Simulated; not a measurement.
Base system: BeSe in the zinc blende structure (space group F-43m, No. 216; a = 5.129 Å). Axes: x, y, z lie along the cube axes.

Calculations: PBEsol, scalar-relativistic without spin-orbit coupling.

For the base:

- Valence-band top at Γ: 0.00, 0.00, 0.00 eV
- Band gap: 2.47 eV
- Volume per atom: 16.86 Å³

Modification: biaxial strain +1.50 %, plane normal [001], relaxed out of plane (Cartesian); in-plane vectors clamped, the third vector and the atoms free.

Problem. Predict the new valence-band top at Γ.

Solution. The valence-band top at Γ (three highest levels, from the VBM) changes from 0.00, 0.00, 0.00 eV to 0.00, -0.14, -0.14 eV.

Problem. What does the calculation give for the band gap after the change?

Solution. The band gap falls by 0.175 eV, from 2.47 eV to 2.29 eV.

Problem. Estimate the effect on the volume per atom.

Solution. The volume per atom goes up by 0.293 Å³, from 16.86 Å³ to 17.16 Å³.

No phonon test of stability was made.
